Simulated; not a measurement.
HfS2, pressure series

Take HfS2 in the CdI2 type structure (space group P-3m1, No. 164; a = 3.6057 Å, c = 5.7676 Å; layered, stacked along the Cartesian z axis) as the base.

Cell and atoms are relaxed at each pressure.

Calculations: PBE-D3(BJ)/PAW, spin-orbit coupling left out.

| variant | shortest interatomic distance | smallest direct gap | band gap |
|---|---|---|---|
| base | 4.801 bohr | 1.81 eV | 0.85 eV |
| pressure −1 GPa | 4.814 bohr | 1.89 eV | 1.03 eV |
| pressure 0.3 GPa | 4.798 bohr | ? | ? |
| pressure 0.7 GPa | 4.793 bohr | 1.74 eV | 0.74 eV |
| pressure 1.5 GPa | 4.784 bohr | 1.67 eV | 0.64 eV |
| pressure 3 GPa | 4.768 bohr | 1.55 eV | 0.49 eV |
| pressure 5 GPa | 4.749 bohr | 1.42 eV | 0.31 eV |
| pressure 7.5 GPa | 4.727 bohr | 1.27 eV | 0.12 eV |
| pressure 10 GPa | 4.707 bohr | – | zero |

### Question
Fill in the withheld entries from the trend.

### Answer

- pressure 0.3 GPa, smallest direct gap: 1.78 eV
- pressure 0.3 GPa, band gap: 0.80 eV

The mesh was chosen for an insulator and is coarse for the gapless case. With Hf present, leaving out spin-orbit coupling can change the band edges. Load acts through the strain it causes; cell and atoms are relaxed under it. No phonon test of stability was made. Competing high-pressure phases were not computed. The final runs are not spin-polarised. A zero or small gap of HfS2 under pressure 7.5 GPa and HfS2 under pressure 10 GPa can be the functional's error rather than a property of the material.
